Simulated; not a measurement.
The structure below was relaxed with PBEsol-D3(BJ), no SOC, earlier PAW set.

```
CELL_PARAMETERS angstrom
      3.85378     0.00000     0.00000
     -1.92689     3.33747     0.00000
      0.00000     0.00000     7.21805
ATOMIC_POSITIONS crystal
  Se 0.00000 0.00000 0.00000
  In 0.66667 0.33333 0.25000
  Se 0.00000 0.00000 0.50000
  In 0.33333 0.66667 0.75000
```

Question: Find the space group and the Wyckoff positions.

Answer: Space group P6₃/mmc (No. 194); a = b = 3.854 Å, c = 7.218 Å, α = β = 90.00°, γ = 120.00°

```tsv
atom	site	symmetry	x	y	z
Se	2a	-3m.	0.0000	0.0000	0.0000
In	2d	-6m2	0.6667	0.3333	0.2500
```

Question: Describe the coordination.

Answer: The crystal has 4 atoms in its conventional cell. Lattice parameters: a = b = 3.8538 Å, c = 7.2180 Å, α = β = 90.00°, γ = 120.00°. Se has 6 In at 2.865 Å (octahedral). In has 6 Se at 2.865 Å (trigonal prismatic). (Neighbours: up to the widest gap in distance over summed covalent radii, below 1.35, at either atom; cation-cation and far metal-metal contacts left out.)

Whether these cells are dynamically stable was not tested. All final runs are without spin polarisation. The cell was made from InSe in the beta-GaS type structure (space group P6_3/mmc, No. 194; layered, stacked along the Cartesian z axis) by this change: two-atom In–Se half-layers, cut from its four-atom Se–In–In–Se layers, are stacked (two half-layers a cell, second turned by 180° and shifted by a/√3 the other way, start P6_3mc; a/√3 is a third of the long diagonal of a hexagonal layer's cell, and shifts in brackets are in units of the in-plane vectors) and relaxed. They joined into a hypothetical, non-layered crystal of the anti-NiAs type without In–In bonds, so this is not a stacking variant of layered InSe.
